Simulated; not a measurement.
A 193-atom cell of Mg on the Ga site + 1 H in wurtzite GaN, charge 0, off equilibrium (a step of a relaxation). Computed with PBE, PAW (plane waves to 420 eV). Γ-point k-points, no spin polarisation. The relaxation began from host sites, with small random moves. Other starts of this defect can end lower.

```
193
Lattice="12.874 0.000 0.000 0.000 11.149 0.000 0.000 0.000 15.729" Properties=species:S:1:pos:R:3 pbc="T T T"
Mg     0.001     1.924     5.199
Ga     0.001     3.669     2.466
Ga     1.637     0.903     2.631
Ga     1.745     4.673     5.318
N      0.001     1.814     1.969
N      0.002     3.966     4.503
N      1.668     0.923     4.566
N      1.617     4.638     1.959
Ga     0.001     1.860    10.480
Ga     0.001     3.705     7.890
Ga     1.590     0.947     7.859
Ga     1.612     4.651    10.497
N      0.001     1.890     7.258
N      0.001     3.732     9.863
N      1.614     0.930     9.846
N      1.622     4.648     7.250
Ga     0.001     1.835    15.712
Ga     0.001     3.710    13.107
Ga     1.611     0.924    13.101
Ga     1.622     4.647    15.707
N      0.001     1.855    12.462
N      0.001     3.708    15.090
N      1.615     0.921    15.077
N      1.612     4.645    12.471
Ga     0.001     7.451     5.258
Ga     0.001     9.286     2.623
Ga     1.618     6.500     2.615
Ga     1.615    10.250     5.233
N      0.001     7.420     1.982
N      0.001     9.294     4.596
N      1.616     6.500     4.604
N      1.612    10.202     1.964
Ga     0.001     7.441    10.489
Ga     0.001     9.305     7.859
Ga     1.613     6.516     7.881
Ga     1.611    10.224    10.483
N      0.001     7.434     7.226
N      0.001     9.294     9.837
N      1.612     6.508     9.849
N      1.610    10.229     7.215
Ga     0.001     7.431    15.730
Ga     0.001     9.288    13.106
Ga     1.611     6.505    13.106
Ga     1.612    10.212    15.725
N      0.001     7.431    12.462
N      0.001     9.285    15.081
N      1.611     6.505    15.082
N      1.611    10.215    12.460
Ga     3.229     1.828     5.241
Ga     3.225     3.705     2.614
Ga     4.832     0.923     2.621
Ga     4.849     4.644     5.248
N      3.228     1.855     1.962
N      3.247     3.701     4.596
N      4.848     0.923     4.594
N      4.830     4.641     1.975
Ga     3.220     1.853    10.490
Ga     3.235     3.703     7.886
Ga     4.828     0.926     7.867
Ga     4.831     4.648    10.491
N      3.225     1.858     7.221
N      3.222     3.716     9.853
N      4.830     0.928     9.841
N      4.830     4.646     7.222
Ga     3.223     1.854    15.722
Ga     3.224     3.712    13.104
Ga     4.830     0.924    13.106
Ga     4.831     4.643    15.728
N      3.222     1.855    12.464
N      3.226     3.712    15.077
N      4.831     0.924    15.080
N      4.831     4.645    12.463
Ga     3.229     7.447     5.245
Ga     3.221     9.285     2.623
Ga     4.832     6.497     2.623
Ga     4.831    10.219     5.240
N      3.223     7.425     1.975
N      3.224     9.287     4.596
N      4.830     6.498     4.599
N      4.829    10.215     1.974
Ga     3.223     7.438    10.488
Ga     3.215     9.300     7.862
Ga     4.829     6.505     7.868
Ga     4.829    10.220    10.485
N      3.220     7.436     7.221
N      3.220     9.292     9.838
N      4.829     6.504     9.841
N      4.830    10.219     7.216
Ga     3.223     7.432    15.727
Ga     3.221     9.289    13.106
Ga     4.830     6.501    13.108
Ga     4.830    10.217    15.728
N      3.222     7.431    12.462
N      3.223     9.286    15.080
N      4.830     6.500    15.084
N      4.830    10.217    12.460
Ga     6.438     1.852     5.247
Ga     6.438     3.708     2.617
Ga     8.044     0.923     2.621
Ga     8.027     4.644     5.248
N      6.438     1.854     1.971
N      6.438     3.709     4.594
N      8.028     0.923     4.594
N      8.046     4.641     1.975
Ga     6.438     1.857    10.487
Ga     6.438     3.712     7.870
Ga     8.047     0.926     7.867
Ga     8.044     4.648    10.491
N      6.438     1.858     7.222
N      6.438     3.716     9.843
N      8.045     0.929     9.841
N      8.045     4.646     7.222
Ga     6.438     1.854    15.727
Ga     6.438     3.712    13.108
Ga     8.046     0.924    13.106
Ga     8.045     4.643    15.728
N      6.438     1.856    12.461
N      6.438     3.712    15.083
N      8.045     0.924    15.080
N      8.044     4.645    12.463
Ga     6.438     7.433     5.245
Ga     6.438     9.287     2.621
Ga     8.044     6.497     2.623
Ga     8.045    10.219     5.240
N      6.438     7.428     1.976
N      6.438     9.284     4.595
N      8.046     6.498     4.599
N      8.047    10.215     1.974
Ga     6.438     7.435    10.487
Ga     6.438     9.291     7.864
Ga     8.047     6.505     7.868
Ga     8.047    10.221    10.485
N      6.438     7.432     7.219
N      6.438     9.290     9.839
N      8.047     6.504     9.842
N      8.046    10.220     7.216
Ga     6.438     7.431    15.729
Ga     6.438     9.288    13.107
Ga     8.046     6.501    13.108
Ga     8.046    10.217    15.728
N      6.438     7.431    12.462
N      6.438     9.287    15.082
N      8.046     6.500    15.084
N      8.046    10.217    12.460
Ga     9.647     1.829     5.241
Ga     9.651     3.704     2.614
Ga    11.239     0.904     2.632
Ga    11.130     4.673     5.320
N      9.648     1.855     1.962
N      9.629     3.702     4.595
N     11.209     0.923     4.566
N     11.258     4.638     1.958
Ga     9.656     1.854    10.490
Ga     9.641     3.703     7.886
Ga    11.286     0.948     7.859
Ga    11.264     4.651    10.497
N      9.651     1.858     7.221
N      9.654     3.716     9.853
N     11.262     0.930     9.846
N     11.253     4.649     7.251
Ga     9.653     1.854    15.722
Ga     9.652     3.712    13.104
Ga    11.265     0.924    13.101
Ga    11.254     4.647    15.707
N      9.654     1.855    12.464
N      9.650     3.712    15.077
N     11.261     0.921    15.077
N     11.264     4.645    12.471
Ga     9.647     7.447     5.246
Ga     9.655     9.285     2.623
Ga    11.257     6.499     2.615
Ga    11.261    10.249     5.233
N      9.653     7.425     1.975
N      9.652     9.287     4.596
N     11.261     6.499     4.604
N     11.264    10.202     1.964
Ga     9.653     7.439    10.488
Ga     9.661     9.300     7.862
Ga    11.263     6.517     7.881
Ga    11.265    10.224    10.484
N      9.656     7.436     7.220
N      9.656     9.293     9.838
N     11.264     6.508     9.849
N     11.266    10.229     7.215
Ga     9.653     7.432    15.727
Ga     9.655     9.289    13.106
Ga    11.265     6.505    13.106
Ga    11.264    10.212    15.725
N      9.654     7.431    12.462
N      9.653     9.287    15.081
N     11.264     6.505    15.082
N     11.265    10.215    12.461
H     -0.002     4.937     4.183
```

Task: Which atoms (counted from 1) feel the largest forces, and how much energy is released by the end of this relaxation?

Result: 
```csv
atom,Fx,Fy,Fz,size (eV/Å)
H193,0.00,0.38,-0.12,0.40
N6,-0.01,-0.25,0.10,0.27
Mg1,0.01,-0.18,0.04,0.18
```
Relaxation lowers the energy by 0.007 eV.
